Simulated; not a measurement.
```
CELL_PARAMETERS angstrom
      4.06287     0.00000     0.00000
     -2.03143     3.51855     0.00000
      0.00000     0.00000    60.10687
ATOMIC_POSITIONS crystal
  Ge 0.00000 0.00000 0.00012
  Ge 0.00000 0.00000 0.04188
  Ge 0.66667 0.33333 0.05580
  Ge 0.66667 0.33333 0.09723
  Ge 0.33333 0.66667 0.11110
  Ge 0.33333 0.66667 0.15253
  Ge 0.00000 0.00000 0.16645
  Ge 0.00000 0.00000 0.20821
  Ge 0.33333 0.66667 0.22217
  Ge 0.33333 0.66667 0.26386
  Ge 0.00000 0.00000 0.27781
  Ge 0.00000 0.00000 0.31950
  Ge 0.33333 0.66667 0.33346
  Ge 0.33333 0.66667 0.37521
  Ge 0.00000 0.00000 0.38914
  Ge 0.00000 0.00000 0.43056
  Ge 0.66667 0.33333 0.44444
  Ge 0.66667 0.33333 0.48586
  Ge 0.33333 0.66667 0.49979
  Ge 0.33333 0.66667 0.54154
  Ge 0.66667 0.33333 0.55550
  Ge 0.66667 0.33333 0.59719
  Ge 0.33333 0.66667 0.61114
  Ge 0.33333 0.66667 0.65283
  Ge 0.66667 0.33333 0.66679
  Ge 0.66667 0.33333 0.70855
  Ge 0.33333 0.66667 0.72247
  Ge 0.33333 0.66667 0.76390
  Ge 0.00000 0.00000 0.77777
  Ge 0.00000 0.00000 0.81920
  Ge 0.66667 0.33333 0.83312
  Ge 0.66667 0.33333 0.87488
  Ge 0.00000 0.00000 0.88883
  Ge 0.00000 0.00000 0.93053
  Ge 0.66667 0.33333 0.94447
  Ge 0.66667 0.33333 0.98617
```

These are PBE (plane waves to 420 eV, PAW) values and carry that method's errors. Spin–orbit coupling is left out; PBE gaps are too small against experiment. Its k-point mesh 12×12×1, Fermi–Dirac width 0.01 eV.

Q: Which polytype is this, and how does it compare with the cubic form?

A: Ge 18R (hcchhh), stacking ACBABABACBCBCBACAC, hexagonality 67 %, space group R-3m (a stacking that need not occur in nature); +11.6 meV/atom against 3C, layer spacing over a = 0.8219 (ideal 0.8165).
